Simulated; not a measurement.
Start from MgSe in the rock salt structure (space group Fm-3m, No. 225; a = 5.508 Å).

Structures relaxed with PBE (PAW, spin-orbit coupling left out), earlier PAW set.

Base:

Simulated powder pattern, Cu Kα1, λ = 1.54056 Å (kinematic, ideal powder, no thermal factors, no anomalous dispersion; the 14 strongest lines at most, above 2 %, up to 2θ = 90°):

| 2θ (°) | I/Imax (%) | hkl |
|---|---|---|
| 28.03 | 51 | (111) |
| 32.48 | 100 | (200) |
| 46.60 | 72 | (220) |
| 55.26 | 23 | (311) |
| 57.95 | 25 | (222) |
| 68.02 | 11 | (400) |
| 75.11 | 9.5 | (331) |
| 77.42 | 31 | (420) |
| 86.48 | 23 | (422) |

It is then changed as follows: a hydrostatic pressure of 0.3 GPa.

After the change:

Simulated powder pattern, Cu Kα1, λ = 1.54056 Å (kinematic, ideal powder, no thermal factors, no anomalous dispersion; the 14 strongest lines at most, above 2 %, up to 2θ = 90°):

```
2θ (°)  I/Imax (%)    hkl
------  ----------  -----
28.08           51  (111)
32.54          100  (200)
46.68           71  (220)
55.36           23  (311)
58.05           25  (222)
68.15           11  (400)
75.26          9.5  (331)
77.57           31  (420)
86.66           23  (422)
```

The indices refer to the base's conventional cell; one index is shown for lines that coincide.

Load acts through the strain it causes; cell and atoms are relaxed under it. Whether these cells are dynamically stable was not tested.
